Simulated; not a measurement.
The reference is Zr in the hcp (Mg type) structure (space group P6_3/mmc, No. 194; a = 3.230 Å, c = 5.179 Å; relaxed with 0.1 eV smearing). Axes: x lies along a and z along c of the hexagonal cell.

The values are results of DFT with PBE, PAW potentials and a 420 eV plane-wave cutoff, spin-orbit coupling left out, not measurements.

Perturbation: tensor shear ε_xy = −2.07 % (engineering shear γ = -0.0414); the atoms relax in the strained cell.

**Question.** Predict the stress tensor and what it implies for the stiffness.

**Answer.** Stress of the strained cell less that of the base (GPa, compression positive):
```
    0.0     1.3     0.0
    1.3     0.2     0.0
    0.0     0.0    -0.2
```

Then −Δσ/γ with γ = 2ε = -0.0414 gives secant stiffness values (nonlinear terms included at this strain): C66 ≈ 32 GPa.

No phonon test of stability was made. The final runs are not spin-polarised.
